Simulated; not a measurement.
# The (221) surface of ceria in its 1x1 cell (cut with top plane Ce, bottom plane Ce), relaxed from an ideal cut (the real face may reconstruct), outermost plane spacing 0.46 Å in the ideal cut (one of several cuts of this face), with 1 Ce a cell over the bulk's ratio (in the relaxation 2 Ce–O bonds formed; 2 Ce–O bonds broke; O ended outermost)

Computed with PBE (plane waves to 420 eV, PAW).

Model: 37-atom slab, Ce13O24, 10.9 Å thick at the start, 7x3x1 mesh, Fermi-Dirac 0.025 eV, dipole correction, all atoms relaxed; start symmetry kept, larger cells not searched; no spin (no spin-polarised run to compare, though such a face may carry moments), no spin-orbit, no U. The slab shows no gap over 0.04 eV on its mesh.

| Quantity | Result |
|---|---|
| work function of the top face | 2.85 eV |
| ionisation potential (bulk valence edge below the top vacuum level) | 5.09 eV |
| energy released by relaxation | 4.31 eV |
| cost | about 3 core-hours (a rough figure) |
